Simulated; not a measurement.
A geometry from early in the relaxation of Ni on a Ta site (middle of the slab) in a 3x3 cell of the 1x1 (110) surface of bcc Ta.

```xyz
36
Lattice="8.6231 0.0000 0.0000 -2.8744 8.1299 0.0000 0.0000 0.0000 26.5000" Properties=species:S:1:pos:R:3 pbc="T T T"
Ta     0.9581     1.3550     9.8356
Ta     0.0000     4.0650     9.8356
Ta    -0.9581     6.7749     9.8356
Ta     3.8325     1.3550     9.8356
Ta     2.8744     4.0650     9.8356
Ta     1.9162     6.7749     9.8356
Ta     6.7069     1.3550     9.8356
Ta     5.7487     4.0650     9.8356
Ta     4.7906     6.7749     9.8356
Ni     0.0000     0.0000    12.0695
Ta    -0.9581     2.7100    12.0695
Ta    -1.9162     5.4200    12.0695
Ta     2.8744     0.0000    12.0695
Ta     1.9162     2.7100    12.0695
Ta     0.9581     5.4200    12.0695
Ta     5.7487     0.0000    12.0695
Ta     4.7906     2.7100    12.0695
Ta     3.8325     5.4200    12.0695
Ta     0.9581     1.3550    14.4305
Ta     0.0000     4.0650    14.4305
Ta    -0.9581     6.7749    14.4305
Ta     3.8325     1.3550    14.4305
Ta     2.8744     4.0650    14.4305
Ta     1.9162     6.7749    14.4305
Ta     6.7069     1.3550    14.4305
Ta     5.7487     4.0650    14.4305
Ta     4.7906     6.7749    14.4305
Ta     0.0000     0.0000    16.6644
Ta    -0.9581     2.7100    16.6644
Ta    -1.9162     5.4200    16.6644
Ta     2.8744     0.0000    16.6644
Ta     1.9162     2.7100    16.6644
Ta     0.9581     5.4200    16.6644
Ta     5.7487     0.0000    16.6644
Ta     4.7906     2.7100    16.6644
Ta     3.8325     5.4200    16.6644
```

Model: 36-atom slab, 6.8 Å thick at the start (thin: gaps and levels are the slab's own), 4x4x1 mesh, Fermi-Dirac 0.1 eV, dipole correction, one frame; start symmetry kept, larger cells not searched; spin-polarised, no spin-orbit, no U.

Task: Which of the free atoms feel forces over three tenths of the largest in PBE, and what are they? Held atoms (counted from 1): 1, 2, 3, 4, 5, 6, 7, 8, 9.

Result: 

| atom | Fx (eV/Å) | Fy | Fz |
|---|---|---|---|
| Ta11 | 0.13 | -0.47 | 0.07 |
| Ta12 | -0.13 | 0.47 | 0.07 |
| Ta13 | -0.49 | -0.03 | 0.07 |
| Ta16 | 0.49 | 0.03 | 0.07 |
| Ta20 | -0.05 | -0.08 | -0.19 |
| Ta22 | -0.06 | -0.07 | -0.19 |
| Ta24 | 0.06 | 0.07 | -0.19 |
| Ta26 | 0.05 | 0.08 | -0.19 |
| Ta19 | -0.08 | -0.11 | -0.14 |
| Ta27 | 0.08 | 0.11 | -0.14 |
| Ta33 | 0.06 | -0.05 | 0.16 |
| Ta35 | -0.06 | 0.05 | 0.16 |
